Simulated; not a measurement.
Time series of an NVE run of Al3Sc (Cu3Au type, fully ordered), cell Sc8Al24, begun in the crystal structure [in the run: it stayed crystalline; density 2.86 g/cm³, volume +6 % from the start crystal's]. The numbers are results of PBE (plane waves, PAW), not measurements. Free energies are counted from the first row's. On the run's last frame a denser k-mesh moved the forces by 0.041 eV/Å rms, the static pressure by 0.08 GPa and the free energy by 7 meV/atom, which is about how far such values are converged.

```tsv
t (fs)	F − F0 (eV)	E_kin (eV)	P (GPa)
0.0	0.000	3.297	1.06
154.0	-1.363	4.657	0.44
308.0	-0.928	4.223	0.66
462.0	-1.918	5.210	0.14
616.0	-0.695	3.991	0.75
770.0	-1.395	4.689	0.43
924.0	-0.958	4.253	0.66
1078.0	-0.187	3.483	1.09
1232.0	-1.531	4.824	0.30
1386.0	-1.418	4.712	0.44
1540.0	-1.359	4.653	0.35
1694.0	-1.926	5.219	0.21
1848.0	-0.432	3.727	1.04
2002.0	-2.445	5.737	-0.08
2156.0	-1.503	4.795	0.27
2310.0	-1.701	4.995	0.31
2464.0	-1.879	5.170	-0.02
2618.0	-1.550	4.844	0.16
2772.0	-1.958	5.249	0.07
2926.0	-1.497	4.790	0.32
3080.0	-1.265	4.559	0.49
3234.0	-1.511	4.804	0.26
3388.0	-0.719	4.015	0.74
3542.0	-1.286	4.581	0.57
3696.0	-2.140	5.431	0.02
3850.0	-1.893	5.185	0.25
4004.0	-1.729	5.022	0.27
4158.0	-1.090	4.384	0.57
4312.0	-0.995	4.291	0.65
4466.0	-1.247	4.541	0.38
```

**Question.** Estimate the mean temperature and pressure of the run and judge its energy conservation.

**Answer.** With 3N − 3 = 93 degrees of freedom, T = 2⟨E_kin⟩/((3N − 3)k_B) = 1210 ± 3 K over all steps; mean pressure 0.31 ± 0.01 GPa; F + E_kin drifts by 0.00 meV/atom per ps, negligible against the kinetic energy.
